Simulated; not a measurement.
Given:

End structure of Ni on the 1x1 (111) surface of fcc Ni, ferromagnetic, one in a 2x2 cell, started at the site 'hollow Ni-Ni-Ni over Ni at depth 4.0 Å':

```yaml
crystal:
  lattice:
    - [4.97715, 0.00000, 0.00000]
    - [-2.48857, 4.31034, 0.00000]
    - [0.00000, 0.00000, 25.50000]
  atoms:
    - { symbol: Ni, position: [0.16667, 0.33333, 0.38155] }
    - { symbol: Ni, position: [0.16667, 0.83333, 0.38155] }
    - { symbol: Ni, position: [0.66667, 0.33333, 0.38155] }
    - { symbol: Ni, position: [0.66667, 0.83333, 0.38155] }
    - { symbol: Ni, position: [0.33333, 0.16667, 0.46024] }
    - { symbol: Ni, position: [0.33333, 0.66667, 0.46024] }
    - { symbol: Ni, position: [0.83333, 0.16667, 0.46024] }
    - { symbol: Ni, position: [0.83333, 0.66667, 0.46024] }
    - { symbol: Ni, position: [0.99849, 0.99924, 0.54006] }
    - { symbol: Ni, position: [0.00000, 0.50000, 0.53931] }
    - { symbol: Ni, position: [0.50076, 0.99924, 0.54006] }
    - { symbol: Ni, position: [0.50076, 0.50151, 0.54006] }
    - { symbol: Ni, position: [0.16325, 0.33675, 0.61883] }
    - { symbol: Ni, position: [0.16325, 0.82649, 0.61883] }
    - { symbol: Ni, position: [0.67351, 0.33675, 0.61883] }
    - { symbol: Ni, position: [0.66667, 0.83333, 0.62142] }
    - { symbol: Ni, position: [0.33333, 0.16667, 0.68816] }
```

Slab: 17 atoms, 6.0 Å thick at the start under the adsorbate (thin: gaps and levels are the slab's own); k 7x7x1, smearing 0.1 eV, dipole-corrected; 8 atoms held, the rest relaxed; symmetry of the start imposed; spin-polarised, no spin-orbit, no U, no dispersion correction. At the end it is bonded to 3 Ni. In PBE it is, or lies within 0.03 eV of, the lowest of the starts that converged.

A negative adsorption energy means that the adsorbate is more stable on the surface than in its reference.

### Question
Give the change of the step from the bottom to the top vacuum level, against the clean slab at the level PBE run with an electronic-structure code.

### Answer
-1.31 eV

### Question
Estimate the change of the work function that PBE returns for this input.

### Answer
-1.32 eV

### Question
Give the adsorption energy against an atom of fcc Ni, ferromagnetic at the level PBE.

### Answer
1.21 eV

### Question
Estimate the work function of the top face that PBE returns for this input.

### Answer
3.76 eV
